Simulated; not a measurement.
The starting structures come from a database of crystals and need not be the phases stable at ambient conditions.

By PBEsol, the system below comes out a metal.

Crystal: CoSb (P6_3/mmc, NiAs type, not sure to be the ambient phase, 4 atoms a cell, 16.5 Å³ an atom, -3 GPa at this level); planes in its conventional cell.

These are PBEsol (plane waves, PAW) values and carry that method's errors.

Ballistic conductance counts the channels of both spins, as a mean over 0.1 eV about the Fermi level; spin-orbit coupling is left out.

```json
[
 {"plane": "(001)", "area (Å²)": "12.8", "G/A (10¹⁵ S/m²)": "0.72"},
 {"plane": "(100)", "area (Å²)": "19.8", "G/A (10¹⁵ S/m²)": "?"}
]
```

Some entries are withheld; supply them.


- (100), G/A (10¹⁵ S/m²): 0.89
